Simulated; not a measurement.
System: corundum In2O3 (high-pressure phase). Method: PBE-D3(BJ) (plane waves, PAW).

Run with plane-wave cutoff 500 eV, scalar-relativistic PAW data made under PBE.

Computed at the level's own relaxed cell.

### Question
Give the computed volume per atom, lattice parameter a and c axis length.

### Answer

- volume per atom: 13.00 Å³/atom
- lattice parameter a: 5.550 Å
- c axis length: 14.624 Å

Spin–orbit coupling is not included.

The computed numbers hold no vibrational or temperature effects.

Computing time: very roughly 4 core-minutes.
